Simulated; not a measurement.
Base system: MgS in the rock salt structure (space group Fm-3m, No. 225; a = 5.155 Å).

Modification: a free-standing slab of 3 layers (6 atoms, 2 a layer) is cut normal to [001], each layer holding both Mg and S, with 15 Å of vacuum and the in-plane cell relaxed.

Levels (PAW): PBE-D3(BJ) (420 eV, no spin-orbit coupling); r2SCAN (500 eV, scalar-relativistic without spin-orbit coupling); HSE06 (420 eV, no spin-orbit coupling).

One geometry, relaxed with PBE-D3(BJ), under each level:

```csv
level,band gap,lowest conduction level above the VBM at special points
PBE-D3(BJ),2.93 eV,M 2.93 eV; Γ 3.53 eV; X 4.62 eV
r2SCAN,3.60 eV,M 3.60 eV; Γ 4.31 eV; X 5.20 eV
HSE06,3.97 eV,M 3.97 eV; Γ 4.56 eV; X 5.61 eV
```

Single points use the geometry relaxed with PBE-D3(BJ). HSE06 was sampled on its mesh, a few special points and the semilocal edge points, so its gap is an upper bound. Whether these cells are dynamically stable was not tested. The base started in Pnma and relaxed to Fm-3m at this level. Labels are those of the standard path for the cell's own space group.
